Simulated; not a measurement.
The reference is PtS2 in the CdI2 type structure (space group P-3m1, No. 164; a = 3.5595 Å, c = 4.3825 Å; layered; relaxed with 0.1 eV smearing). At this level the layers collapse towards each other, with c far shorter than in real PtS2, and the crystal comes out as a metal, whereas real PtS2 is a semiconductor. The response along z is that of this collapsed state. Axes: x lies along a and z along c of the hexagonal cell.

Calculations: DFT with PBEsol-D3(BJ), PAW potentials and a 420 eV plane-wave cutoff, spin-orbit coupling left out.

For the base:

- Shortest interatomic distance: 2.374 Å

It is then changed as follows: the cell is stretched by 2.50 % along z with no lateral relaxation, atoms relaxed at fixed cell.

### Question
What does the calculation give for the energy relative to the base after the change?

### Answer
The energy increases by 2.3 meV/atom.

### Question
Estimate the effect on the stress.

### Answer
The stress (xx, yy, zz, yz, xz, xy; compression positive) is (-1.0, -1.0, -1.8, 0.0, 0.0, 0.0) GPa.

### Question
What happens to the largest internal atomic displacement?

### Answer
The largest internal atomic displacement amounts to 0.023 Å.

### Question
How does this affect the shortest interatomic distance?

### Answer
The shortest interatomic distance grows by 0.004 Å, from 2.374 Å to 2.378 Å.

The cells carry an imposed strain or load. No phonon test of stability was made. All final runs are without spin polarisation.
